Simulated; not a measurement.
Start of a relaxation of ZrO2 (baddeleyite start, 48-atom cell) (held in this type by symmetry, stable or not):

```yaml
crystal:
  lattice:
    - [4.28012, 5.22811, 5.25757]
    - [-4.28012, 5.22811, -5.25757]
    - [-6.02785, 5.22811, 5.25757]
  atoms:
    - { symbol: Zr, position: [0.37409, 0.36966, 0.71144] }
    - { symbol: Zr, position: [0.37409, 0.86966, 0.21144] }
    - { symbol: Zr, position: [0.87409, 0.36966, 0.21144] }
    - { symbol: Zr, position: [0.87409, 0.86966, 0.71144] }
    - { symbol: Zr, position: [0.62591, 0.63034, 0.28856] }
    - { symbol: Zr, position: [0.62591, 0.13034, 0.78856] }
    - { symbol: Zr, position: [0.12591, 0.63034, 0.78856] }
    - { symbol: Zr, position: [0.12591, 0.13034, 0.28856] }
    - { symbol: Zr, position: [0.83110, 0.58553, 0.53856] }
    - { symbol: Zr, position: [0.83110, 0.08553, 0.03856] }
    - { symbol: Zr, position: [0.33110, 0.58553, 0.03856] }
    - { symbol: Zr, position: [0.33110, 0.08553, 0.53856] }
    - { symbol: Zr, position: [0.16890, 0.41447, 0.46144] }
    - { symbol: Zr, position: [0.16890, 0.91447, 0.96144] }
    - { symbol: Zr, position: [0.66890, 0.41447, 0.96144] }
    - { symbol: Zr, position: [0.66890, 0.91447, 0.46144] }
    - { symbol: O, position: [0.59400, 0.38231, 0.76766] }
    - { symbol: O, position: [0.59400, 0.88231, 0.26766] }
    - { symbol: O, position: [0.09400, 0.38231, 0.26766] }
    - { symbol: O, position: [0.09400, 0.88231, 0.76766] }
    - { symbol: O, position: [0.40600, 0.61769, 0.23234] }
    - { symbol: O, position: [0.40600, 0.11769, 0.73234] }
    - { symbol: O, position: [0.90600, 0.61769, 0.73234] }
    - { symbol: O, position: [0.90600, 0.11769, 0.23234] }
    - { symbol: O, position: [0.39997, 0.36166, 0.48234] }
    - { symbol: O, position: [0.39997, 0.86166, 0.98234] }
    - { symbol: O, position: [0.89997, 0.36166, 0.98234] }
    - { symbol: O, position: [0.89997, 0.86166, 0.48234] }
    - { symbol: O, position: [0.60003, 0.63834, 0.51766] }
    - { symbol: O, position: [0.60003, 0.13834, 0.01766] }
    - { symbol: O, position: [0.10003, 0.63834, 0.01766] }
    - { symbol: O, position: [0.10003, 0.13834, 0.51766] }
    - { symbol: O, position: [0.19412, 0.48932, 0.64231] }
    - { symbol: O, position: [0.19412, 0.98931, 0.14232] }
    - { symbol: O, position: [0.69412, 0.48932, 0.14231] }
    - { symbol: O, position: [0.69412, 0.98932, 0.64231] }
    - { symbol: O, position: [0.80588, 0.51069, 0.35768] }
    - { symbol: O, position: [0.80588, 0.01068, 0.85769] }
    - { symbol: O, position: [0.30588, 0.51069, 0.85768] }
    - { symbol: O, position: [0.30588, 0.01069, 0.35768] }
    - { symbol: O, position: [0.88163, 0.83643, 0.10769] }
    - { symbol: O, position: [0.88163, 0.33643, 0.60768] }
    - { symbol: O, position: [0.38163, 0.83643, 0.60769] }
    - { symbol: O, position: [0.38163, 0.33643, 0.10769] }
    - { symbol: O, position: [0.11837, 0.16357, 0.89232] }
    - { symbol: O, position: [0.11837, 0.66357, 0.39231] }
    - { symbol: O, position: [0.61837, 0.16357, 0.39232] }
    - { symbol: O, position: [0.61837, 0.66357, 0.89232] }
```

Computed with PBE (plane waves to 420 eV, PAW). No spin–orbit coupling. Its k-point mesh 3×3×3, Fermi–Dirac width 0.01 eV.

Held fixed: nothing of the cell; free forces relaxed under 0.03 eV/Å.

Task: What does it relax into, and how much energy is released?

Result: The energy falls by 2.424 eV, and the end has space group P2_1/c, which the start had and the run cannot lower.

```yaml
crystal:
  lattice:
    - [4.29736, 5.24234, 5.29148]
    - [-4.29736, 5.24234, -5.29148]
    - [-6.08186, 5.24234, 5.31568]
  atoms:
    - { symbol: Zr, position: [0.36599, 0.37310, 0.71713] }
    - { symbol: Zr, position: [0.36599, 0.87310, 0.21713] }
    - { symbol: Zr, position: [0.86599, 0.37310, 0.21713] }
    - { symbol: Zr, position: [0.86599, 0.87310, 0.71713] }
    - { symbol: Zr, position: [0.63401, 0.62690, 0.28287] }
    - { symbol: Zr, position: [0.63401, 0.12690, 0.78287] }
    - { symbol: Zr, position: [0.13401, 0.62690, 0.78287] }
    - { symbol: Zr, position: [0.13401, 0.12690, 0.28287] }
    - { symbol: Zr, position: [0.84023, 0.58312, 0.53287] }
    - { symbol: Zr, position: [0.84023, 0.08312, 0.03287] }
    - { symbol: Zr, position: [0.34023, 0.58312, 0.03287] }
    - { symbol: Zr, position: [0.34023, 0.08312, 0.53287] }
    - { symbol: Zr, position: [0.15977, 0.41688, 0.46713] }
    - { symbol: Zr, position: [0.15977, 0.91688, 0.96713] }
    - { symbol: Zr, position: [0.65977, 0.41688, 0.96713] }
    - { symbol: Zr, position: [0.65977, 0.91688, 0.46713] }
    - { symbol: O, position: [0.59709, 0.38385, 0.76231] }
    - { symbol: O, position: [0.59709, 0.88385, 0.26231] }
    - { symbol: O, position: [0.09709, 0.38385, 0.26231] }
    - { symbol: O, position: [0.09709, 0.88385, 0.76231] }
    - { symbol: O, position: [0.40291, 0.61615, 0.23769] }
    - { symbol: O, position: [0.40291, 0.11615, 0.73769] }
    - { symbol: O, position: [0.90291, 0.61615, 0.73769] }
    - { symbol: O, position: [0.90291, 0.11615, 0.23769] }
    - { symbol: O, position: [0.39615, 0.35939, 0.48769] }
    - { symbol: O, position: [0.39615, 0.85939, 0.98769] }
    - { symbol: O, position: [0.89615, 0.35939, 0.98769] }
    - { symbol: O, position: [0.89615, 0.85939, 0.48769] }
    - { symbol: O, position: [0.60385, 0.64061, 0.51231] }
    - { symbol: O, position: [0.60385, 0.14061, 0.01231] }
    - { symbol: O, position: [0.10385, 0.64061, 0.01231] }
    - { symbol: O, position: [0.10385, 0.14061, 0.51231] }
    - { symbol: O, position: [0.19579, 0.48834, 0.64239] }
    - { symbol: O, position: [0.19579, 0.98834, 0.14239] }
    - { symbol: O, position: [0.69579, 0.48834, 0.14239] }
    - { symbol: O, position: [0.69579, 0.98834, 0.64239] }
    - { symbol: O, position: [0.80421, 0.51166, 0.35761] }
    - { symbol: O, position: [0.80421, 0.01166, 0.85761] }
    - { symbol: O, position: [0.30421, 0.51166, 0.85761] }
    - { symbol: O, position: [0.30421, 0.01166, 0.35761] }
    - { symbol: O, position: [0.88073, 0.83818, 0.10761] }
    - { symbol: O, position: [0.88073, 0.33818, 0.60761] }
    - { symbol: O, position: [0.38073, 0.83818, 0.60761] }
    - { symbol: O, position: [0.38073, 0.33818, 0.10761] }
    - { symbol: O, position: [0.11927, 0.16182, 0.89239] }
    - { symbol: O, position: [0.11927, 0.66182, 0.39239] }
    - { symbol: O, position: [0.61927, 0.16182, 0.39239] }
    - { symbol: O, position: [0.61927, 0.66182, 0.89239] }
```
